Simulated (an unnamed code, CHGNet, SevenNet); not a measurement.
# InSe (P6₃/mmc, No. 194, 8 atoms in the cell; start mp-20485; a measured phase of this formula has another space group): properties by level of theory

```
level (code)         equilibrium lattice constant a (Å)  lattice parameter c (Å)
-------------------  ----------------------------------  -----------------------
CHGNet 0.3.0                                          …                   17.510
CHGNet-r²SCAN                                     4.146                        …
SevenNet-0                                        4.089                   17.682
LDA (unnamed code)                                      3.967                        …
PBE (unnamed code)                                      4.088                        …
PBE-D3(BJ) (unnamed code)                                   …                   16.761
```

Q: Complete the blanks.

A: 
- CHGNet 0.3.0, equilibrium lattice constant a (Å): 4.112
- CHGNet-r²SCAN, lattice parameter c (Å): 16.820
- LDA (unnamed code), lattice parameter c (Å): 16.457
- PBE (unnamed code), lattice parameter c (Å): 18.522
- PBE-D3(BJ) (unnamed code), equilibrium lattice constant a (Å): 4.032

Caveats: the relaxation could not lower the start's symmetry, so the cell can be a saddle point above a distorted one (CHGNet 0.3.0, CHGNet-r²SCAN, SevenNet-0, LDA, PBE, PBE-D3(BJ)). The unnamed code's density-functional and Hartree–Fock values are scalar-relativistic unless marked +SOC, with PAW data made under PBE.

Static lattice: no zero-point or thermal effects.

A start named mp-… is a Materials Project structure, which need not be a measured phase.
